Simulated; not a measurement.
Functionals compared on the (100) surface of rock-salt TaC in its 1x1 cell (cut with top plane C + Ta, bottom plane C + Ta), outermost plane spacing 2.24 Å in the ideal cut, in the program (plane waves, PAW). The structure was relaxed with PBE; the other rows are single points on it, each with its references at the same level. Cutoff 420 eV (500 eV for r2SCAN).

Slab: 12 atoms, C6Ta6, 11.2 Å thick at the start; k 12x12x1, smearing 0.1 eV, dipole-corrected; all atoms relaxed; start symmetry kept, larger cells not searched; no spin, no spin-orbit, no U. These notes are the PBE run's.

| functional | surface energy (J/m²) | work function of the top face (eV) | rough cost of the single point |
|---|---|---|---|
| PBE | 1.48 | 3.66 | – |
| LDA | 1.95 | 4.05 | roughly 50 core-seconds |
| PBEsol | 1.79 | 3.78 | about 50 core-seconds (a rough figure) |
| RPBE | 1.27 | 3.48 | about 50 core-seconds (a rough figure) |
| r2SCAN | 1.62 | 3.61 | around 90 core-seconds (rough) |

The program is a first-principles code.
